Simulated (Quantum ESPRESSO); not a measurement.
## Do energy and pressure agree? Two volumes of KCl (I4mm, 2 atoms in the cell)

```xyz
2
Lattice="2.2172 -2.2172 3.1356 2.2172 2.2172 3.1356 -2.2172 -2.2172 3.1356" Properties=species:S:1:pos:R:3 pbc="T T T"
K      0.0354    -0.0354     0.0000
Cl     0.0000    -4.4344     3.1356
```

Method of the run: PBE, PSlibrary PAW (PBE) pseudopotentials (plane waves; Quantum ESPRESSO).

Settings: ecutwfc = 120 Ry; ecutrho = 840 Ry; occupations = smearing; smearing = fd; degauss = 0.00147 Ry; potentials = {K: K.pbe-spn-kjpaw_psl.1.0.0.UPF, Cl: Cl.pbe-nl-kjpaw_psl.1.0.0.UPF}; K_POINTS = automatic 3 3 3 0 0 0; conv_thr = 1e-08 Ry; mixing_beta = 0.4. This cutoff ends a ladder whose last two steps agree within 1 meV/atom.

The second cell is the first with its lattice scaled by 0.98, at the same fractional positions.

The starting cell has typed, rounded lattice constants, without a prior relaxation at this level. Its lattice was rescaled by up to half a per cent. One atom was moved a little off its site on purpose.

| cell | volume (Å³/atom) | pressure (GPa) | F less the first cell's (meV/atom) |
|---|---|---|---|
| first | 30.8281 | 0.99 | 0.00 |
| second | 29.0152 | 2.45 | ? |

Task: Estimate the energy of the second cell from the pressures, and the bulk modulus between the two volumes.

Result: With P = −dF/dV, the trapezoid gives ΔF ≈ −(P₁ + P₂)/2 · ΔV = −(1.720 GPa) · (-1.8129 Å³) = 19.46 meV/atom (1 eV/Å³ = 160.22 GPa). The modulus at fixed fractional positions is B = −ΔP/Δln V = 24 GPa, a mean over the interval; zero pressure lies outside it, so this is not the modulus at equilibrium. P(V) is curved, so the trapezoid lies high by about |ΔV|³·B·(1 + B′)/(12·V̄²) = 0.42 meV/atom for an assumed B′ = 4, which leaves 19.04 meV/atom. The runs gave 19.19 meV/atom, a miss of 0.15 meV/atom. Cases were kept where this miss is small, so the page shows the method and is no test of it.

Left out of this page: 11 runs of the series outside the window shown, repeating another row's setting, or not comparable.
